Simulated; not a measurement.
Consider the following.

End structure of the (11-22) surface of hexagonal (lonsdaleite) Ge in its 1x1 cell, outermost plane spacing 1.30 Å in the ideal cut (in the relaxation 4 Ge–Ge bonds formed):

```
CELL_PARAMETERS angstrom
      7.03284     0.00000     0.00000
      0.00000     7.82528     0.00000
      0.00000     0.00000    28.00000
ATOMIC_POSITIONS crystal
  Ge 0.56163 0.04131 0.32585
  Ge 0.93837 0.54131 0.32585
  Ge 0.63520 0.72127 0.33254
  Ge 0.86480 0.22127 0.33254
  Ge 0.19663 0.08449 0.34891
  Ge 0.30337 0.58449 0.34891
  Ge 0.17137 0.81932 0.39939
  Ge 0.32863 0.31932 0.39939
  Ge 0.66779 0.22345 0.41261
  Ge 0.83221 0.72345 0.41261
  Ge 0.66519 0.95304 0.46071
  Ge 0.83481 0.45304 0.46071
  Ge 0.16558 0.35765 0.47707
  Ge 0.33442 0.85765 0.47707
  Ge 0.16558 0.08470 0.52293
  Ge 0.33442 0.58470 0.52293
  Ge 0.66519 0.48930 0.53929
  Ge 0.83481 0.98930 0.53929
  Ge 0.66779 0.21889 0.58739
  Ge 0.83221 0.71889 0.58739
  Ge 0.17137 0.62303 0.60061
  Ge 0.32863 0.12303 0.60061
  Ge 0.19663 0.35785 0.65109
  Ge 0.30337 0.85785 0.65109
  Ge 0.63520 0.72108 0.66746
  Ge 0.86480 0.22108 0.66746
  Ge 0.56163 0.40103 0.67415
  Ge 0.93837 0.90103 0.67415
```

Slab: 28 atoms, 11.7 Å thick at the start; k 4x4x1, smearing 0.025 eV, dipole-corrected; all atoms relaxed; symmetry of the start imposed; no spin (no spin-polarised run to compare, though such a face may carry moments), no spin-orbit, no U. The slab shows no gap over 0.04 eV on its mesh.

**Question.** Predict the work function of the top face from PBE.

**Answer.** 4.15 eV

**Question.** What surface energy (mean of both faces) does PBE give?

**Answer.** 0.94 J/m^2
